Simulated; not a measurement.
# K2S, pressure series

The reference is K₂S in the anti-fluorite structure (space group Fm-3m, No. 225; a = 7.3360 Å).

Cell and atoms are relaxed at each pressure.

Calculations: plane-wave PAW DFT at the PBEsol level (unnamed code 420 eV), without spin-orbit coupling.

Notes on the quantities. enthalpy: H = E + PV relative to the base's energy.

```tsv
case	band gap	electron mass	enthalpy
base	2.35 eV	0.35 mₑ (at Γ)	–
pressure −2 GPa	2.03 eV	0.35 mₑ (at Γ)	-0.44 eV/atom
pressure −1 GPa	2.21 eV	0.35 mₑ (at Γ)	-0.21 eV/atom
pressure 0.3 GPa	2.38 eV	0.35 mₑ (at Γ)	+0.06 eV/atom
pressure 0.7 GPa	2.43 eV	0.35 mₑ (at Γ)	+0.14 eV/atom
pressure 1.5 GPa	2.50 eV	0.35 mₑ (at Γ)	+0.30 eV/atom
pressure 3 GPa	2.63 eV	0.35 mₑ (at Γ)	+0.58 eV/atom
pressure 5 GPa	2.76 eV	0.35 mₑ (at Γ)	+0.93 eV/atom
pressure 7.5 GPa	…	0.36 mₑ (at Γ)	+1.36 eV/atom
pressure 10 GPa	3.01 eV	0.36 mₑ (at Γ)	+1.75 eV/atom
```

Task: What belongs in the blanks?

Result: 
- pressure 7.5 GPa, band gap: 2.90 eV

Load acts through the strain it causes; cell and atoms are relaxed under it. Masses are band curvatures over ±0.01 Å⁻¹ around the edge. No phonon test of stability was made. Competing high-pressure phases were not computed.
